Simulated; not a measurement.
Consider ZnSe in the zinc blende structure (space group F-43m, No. 216; a = 5.6333 Å). Axes: x, y, z lie along the cube axes.

All numbers come from plane-wave PAW DFT at the PBEsol level (unnamed code 420 eV), no spin-orbit coupling.

Base values:

| Item | Value |
|---|---|
| Shortest interatomic distance | 2.439 Å |
| Valence-band top at Γ | 0.00, 0.00, 0.00 eV |

One thing is altered: tensile biaxial strain of 2.50 % in the plane normal to [001], as in epitaxy on a mismatched substrate; the out-of-plane cell vector and the atoms relax.

Estimate the effect on the shortest interatomic distance, hole mass, energy relative to the base and valence-band top at Γ.

The shortest interatomic distance grows by 0.017 Å, from 2.439 Å to 2.456 Å; the hole mass amounts to 0.087 mₑ out of plane, 0.57 mₑ in plane (at Γ); the energy goes up by 6.5 meV/atom; the valence-band top at Γ (three highest levels, from the VBM) changes from 0.00, 0.00, 0.00 eV to 0.00, -0.18, -0.18 eV.

The levels and masses belong to the bands next to the band gap. Effective masses come from finite differences of ±0.01 Å⁻¹. No phonon test of stability was made.
